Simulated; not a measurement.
**Response to strain in hypothetical I4_132 Sb**

The reference is Sb (space group I4_132, No. 214; a = 8.093 Å; a hypothetical phase, not in the database extracts checked; relaxed with 0.1 eV smearing). Axes: x, y, z lie along the cube axes.

Strains are applied to the cell and any free atomic positions relax; under biaxial strain the out-of-plane vector relaxes too.

Level of theory: PBE, PAW, cutoff 420 eV, spin-orbit coupling left out.

Notes on the quantities. pressure: mean of the normal stresses, compression positive; energy relative to the base: free energy F.

| case | volume per atom | pressure | space group | energy relative to the base |
|---|---|---|---|---|
| base | 66.27 Å³ | 0.0 GPa | I4_132 (No. 214) | 0 meV/atom |
| biaxial strain +1.32 %, plane normal [001], relaxed out of plane | 65.95 Å³ | 0.1 GPa | I4_122 (No. 98) | -0.5 meV/atom |
| biaxial strain +0.66 %, plane normal [110], relaxed out of plane | 66.24 Å³ | 0.0 GPa | F222 (No. 22) | 0.0 meV/atom |
| isotropic strain −2.05 % | 62.27 Å³ | 1.3 GPa | I4_132 (No. 214) | +16 meV/atom |
| tensor shear ε_xy = −1.92 % | 66.24 Å³ | 0.0 GPa | F222 (No. 22) | +0.1 meV/atom |

The tetragonal cell under [001] biaxial strain lies only 0.5 meV/atom below the base. This hints that the cubic cell is held by its symmetry, but so small a difference could also come from the k-mesh (10×10×10 in cells of different shape), whose convergence was not tested. Stability against phonons was not tested.
